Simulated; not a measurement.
# HgF (I4/mmm, No. 139; cell taken from a computed entry)

Calculation: HSE06 (PAW).

Settings: plane-wave cutoff 500 eV, 8×8×8 k mesh, gaussian smearing 0.02 eV, scalar-relativistic PAW data made under PBE.

Cell: relaxed at this level.

For HgF (I4/mmm, No. 139; cell taken from a computed entry), the equilibrium volume per atom comes out as 19.98 Å³/atom and the lattice parameter a is 3.836 Å. The c axis length comes out as 10.864 Å and the band gap is 2.92 eV (on the SCF k mesh).

Note: the relaxation could not lower the start's symmetry, so the cell can be a saddle point above a distorted one.

Spin–orbit coupling is not included.

The result took roughly 40 core-minutes.
